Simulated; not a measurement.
The parent structure is BN in the h-BN type structure (space group P6_3/mmc, No. 194; a = 2.500 Å, c = 6.412 Å).

Level of theory: PBEsol-D3(BJ) (PAW, without spin-orbit coupling).

One change was made to it. Results:

```json
[
 {"quantity": "smallest direct gap", "base": "4.49 eV", "after": "4.26 eV"},
 {"quantity": "band gap", "base": "4.08 eV", "after": "3.80 eV"},
 {"quantity": "electron mass (principal values)", "base": "–", "after": "0.49, 0.85, 1.6 mₑ"},
 {"quantity": "lattice parameter a", "base": "4.725 bohr", "after": "4.673 bohr"}
]
```

**Question.** Which of these changes matches the shifts?
A) P = 18 GPa
B) P = 45 GPa
C) P = −1 GPa
D) P = 1.8 GPa

**Answer.** A, P = 18 GPa. For comparison, the band gap in the other runs: P = 1.8 GPa gives 4.00 eV; P = 45 GPa gives 3.55 eV; P = −1 GPa gives 4.16 eV.

Masses are band curvatures over ±0.01 Å⁻¹ around the edge. Relaxations can't break the symmetry they start with, and stability was not tested. So far from ambient conditions the real material may have changed phase.
